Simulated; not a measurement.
Start of a relaxation of (AlAs)7/(HgS)7 zinc blende (110) superlattice on AlAs (HgS held in this type, which need not be the stable form):

```xyz
28
Lattice="4.0512 0.0000 0.0000 0.0000 5.7272 0.0000 0.0000 0.0000 29.5364" Properties=species:S:1:pos:R:3 pbc="T T T"
Al     0.0000     0.0000     0.0000
As     2.0256     1.4318     0.0000
Al     2.0256     2.8636     2.0256
As     0.0000     4.2954     2.0256
Al     0.0000     0.0000     4.0512
As     2.0256     1.4318     4.0512
Al     2.0256     2.8636     6.0768
As     0.0000     4.2954     6.0768
Al     0.0000     0.0000     8.1024
As     2.0256     1.4318     8.1024
Al     2.0256     2.8636    10.1280
As     0.0000     4.2954    10.1280
Al     0.0000     0.0000    12.1537
As     2.0256     1.4318    12.1537
Hg     2.0256     2.8636    14.2634
S      0.0000     4.2954    14.2634
Hg     0.0000     0.0000    16.4573
S      2.0256     1.4318    16.4573
Hg     2.0256     2.8636    18.6512
S      0.0000     4.2954    18.6512
Hg     0.0000     0.0000    20.8451
S      2.0256     1.4318    20.8451
Hg     2.0256     2.8636    23.0389
S      0.0000     4.2954    23.0389
Hg     0.0000     0.0000    25.2328
S      2.0256     1.4318    25.2328
Hg     2.0256     2.8636    27.4267
S      0.0000     4.2954    27.4267
```

Level of theory: PBE (plane waves to 420 eV, PAW). Spin–orbit coupling is left out. Its k-point mesh 8×6×1, Fermi–Dirac width 0.01 eV.

Held fixed: cell quantities a, b, angles; free forces relaxed under 0.02 eV/Å.

### Question
What does it relax into, and how much energy is released?

### Answer
The energy falls by 0.866 eV, and the end has space group Pmm2, which the start had and the run cannot lower.

```xyz
28
Lattice="4.0512 0.0000 0.0000 0.0000 5.7272 0.0000 0.0000 0.0000 29.5308" Properties=species:S:1:pos:R:3 pbc="T T T"
Al     0.0000    -0.1560    -0.0564
As     2.0256     1.2150     0.1090
Al     2.0256     2.6992     2.0651
As     0.0000     4.1236     1.9857
Al     0.0000    -0.1754     4.0326
As     2.0256     1.2540     4.0678
Al     2.0256     2.6921     6.0757
As     0.0000     4.1246     6.0757
Al     0.0000    -0.1754     8.1188
As     2.0256     1.2540     8.0836
Al     2.0256     2.6992    10.0862
As     0.0000     4.1236    10.1657
Al     0.0000    -0.1560    12.2077
As     2.0256     1.2150    12.0423
Hg     2.0256     2.8074    14.0405
S      0.0000     4.4953    14.2220
Hg     0.0000     0.1915    16.4421
S      2.0256     1.7349    16.4192
Hg     2.0256     2.9953    18.6443
S      0.0000     4.5667    18.6240
Hg     0.0000     0.1184    20.8410
S      2.0256     1.6970    20.8410
Hg     2.0256     2.9953    23.0378
S      0.0000     4.5667    23.0581
Hg     0.0000     0.1915    25.2400
S      2.0256     1.7349    25.2629
Hg     2.0256     2.8074    27.6416
S      0.0000     4.4953    27.4601
```
